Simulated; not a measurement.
```yaml
crystal:
  lattice:
    - [0.08060, 5.75829, 5.70094]
    - [0.10320, -5.77807, 5.72312]
    - [5.72319, -5.78277, 0.10726]
  atoms:
    - { symbol: La, position: [0.24552, 0.95814, 0.99919] }
    - { symbol: Hf, position: [0.76460, 0.43771, 0.99792] }
    - { symbol: La, position: [0.21642, 0.48210, 0.00595] }
    - { symbol: La, position: [0.71290, 0.99040, 0.00311] }
    - { symbol: La, position: [0.72895, 0.96688, 0.49076] }
    - { symbol: La, position: [0.23979, 0.46376, 0.49909] }
    - { symbol: La, position: [0.71291, 0.49461, 0.49917] }
    - { symbol: La, position: [0.21660, 0.99375, 0.49423] }
    - { symbol: O, position: [0.37694, 0.11502, 0.28770] }
    - { symbol: F, position: [0.87932, 0.61690, 0.29227] }
    - { symbol: F, position: [0.30641, 0.61173, 0.71411] }
    - { symbol: F, position: [0.81862, 0.11026, 0.72469] }
    - { symbol: F, position: [0.62760, 0.40462, 0.18318] }
    - { symbol: F, position: [0.09880, 0.86621, 0.22782] }
    - { symbol: F, position: [0.09863, 0.33348, 0.76076] }
    - { symbol: F, position: [0.62739, 0.75970, 0.82840] }
    - { symbol: O, position: [0.84849, 0.58664, 0.76253] }
    - { symbol: O, position: [0.36239, 0.10352, 0.74093] }
    - { symbol: O, position: [0.84877, 0.11824, 0.23070] }
    - { symbol: O, position: [0.36242, 0.58292, 0.26157] }
    - { symbol: O, position: [0.09662, 0.85918, 0.75125] }
    - { symbol: O, position: [0.60605, 0.36771, 0.76937] }
    - { symbol: O, position: [0.59789, 0.85485, 0.24812] }
    - { symbol: O, position: [0.05796, 0.37364, 0.22718] }
```

The numbers are results of r2SCAN (plane waves to 500 eV, PAW), not measurements. No spin–orbit coupling. Its k-point mesh 4×4×4, Fermi–Dirac width 0.01 eV.

**Question.** Give the composition and order of this alloy cell, and its volume, bond lengths and gap.

**Answer.** A 24-atom cell of (Hf,La)(O,F)O started in the polar orthorhombic (Pca2_1) structure, site fractions Hf 0.125, La 0.875, O 0.125, F 0.875, short-range order -0.14 among the nearest mixed sites of the first mixed sublattice (0 is random, a negative value favours unlike neighbours), space group P1 at the end.
The volume per atom is 15.68 Å³. The La–O bonds (within 1.22 times the sum of covalent radii) comes out as 2.441 Å on average, from 2.340 to 2.989 (32) and the F–La bonds (within 1.22 times the sum of covalent radii) comes out as 2.626 Å on average, from 2.447 to 2.899 (24). The Hf–O bonds (within 1.22 times the sum of covalent radii) comes out as 2.068 Å on average, from 2.019 to 2.104 (4) and the F–Hf bonds (within 1.22 times the sum of covalent radii) comes out as 2.186 Å on average, from 2.185 to 2.187 (2). The check of the structure type is not passed: over a tenth of the atoms count other neighbours than the ideal type within 1.2 times their shortest bond (scaled by covalent radii), so no mixing enthalpy is given. The r2SCAN gap over the mesh and listed points off it is 4.71 eV.
